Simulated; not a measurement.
An input for TiSe2 alone, frozen as in the stack (TiSe2 octahedral (1T)):

Input:
```yaml
crystal:
  lattice:
    - [3.591342013, 0.0, 0.0]
    - [-1.795671006, 3.110193417, 0.0]
    - [0.0, 0.0, 28.84]
  atoms:
    - { symbol: Se, position: [0.666666667, 0.333333333, 0.590345738] }
    - { symbol: Ti, position: [0.0, 0.0, 0.64268609] }
    - { symbol: Se, position: [0.333333333, 0.666666667, 0.695427633] }
  symmetry: { detect: true }
basis:
  ecutwfc: 500
  ecutrho_ratio: 4
  xc_grid: 4
kpoints:
  mp_grid: { grid: [15, 15, 1] }
hamiltonian:
  xc: r2scan
  dispersion: none
  pseudopotentials: { kind: paw }
scf:
  n_extra_bands: 15
  occupations: { method: fermi_dirac, width: 0.05 }
  convergence: { dr2_threshold: 0.000000001 }
output:
  eigenvalues: true
efield:
  axis: 3
  dipole_correction: true
```

Level of theory: r2SCAN (plane waves to 500 eV, PAW). Spin–orbit coupling is left out; the runs are not spin-polarised. Its k-point mesh 15×15×1, Fermi–Dirac width 0.05 eV. A dipole correction is on.

### Question
What does the end of the output print (band table and long remarks left out, numbers rounded to eight decimals)?

### Answer
```
SCF converged after 13 iterations
an eigenvalue changed by more than its tolerance at an iteration that met the thresholds in force, so the SCF went on 2 times, its first undamped step at …
Free energy (F): -13464.462276 eV
Harris-Foulkes:  -13464.462276 eV  (|F-HF|=8.37e-11)
Internal energy: -13464.458987 eV  (E = F + TS)
E sigma→0 (E₀):  -13464.460631 eV
Entropy (-TS):   -0.003288 eV (-1.096 meV/atom)
Fermi energy:    -2.464641 eV
Dipole field:    D = -0.000818 V/Å  (p = -0.001456 e·Å, saw-weighted, corrected)
Work function:   Φ+ = 5.5199 eV   Φ− = 5.4963 eV
Levels:          The Fermi level and band energies are counted from a zero that moves with the ramp; work functions are not
--- Per-component energies (eV) ---
  E_band       = -1490.378076
  E_kinetic    = 508.515516
  E_local      = -58163.372765  (includes V_loc(G=0)·N_el)
  E_nonlocal   = -1185.595387
  E_hartree    = 28719.532972
  E_xc         = -290.226185
  E_vxc        = -345.283879  (∫ρ·V_xc dr)
  E_paw        = -4905.053138  (= ΣΔE_a)
  E_vpaw       = 236.574455  (= ΣTr[D̂ρ^β])
  E_aug_tail   = -0.000336  (compensation charges beyond the density's cutoff)
  E_vtau       = 19.718587  (kinetic-family band-sum trace: ∫τ·v_τ [+ j·A + Jᵃ·Aᵃ] dr)
  E_efield     = 0.000001  (sawtooth field / dipole correction)
  E_vefield    = -0.000056  (∫n·V_field dr)
  E_ewald      = 21855.523332
  E_core_change = -3.782998  (= ΣΔE_core)
  E_smearing   = -0.003288  (= −TS)
  E_closure    = 0.000000  (closes the sum)
  Σ components = -13464.462276   (vs F -13464.462276, Δ=0.00e0)
```

Cost: roughly 50 core-seconds.
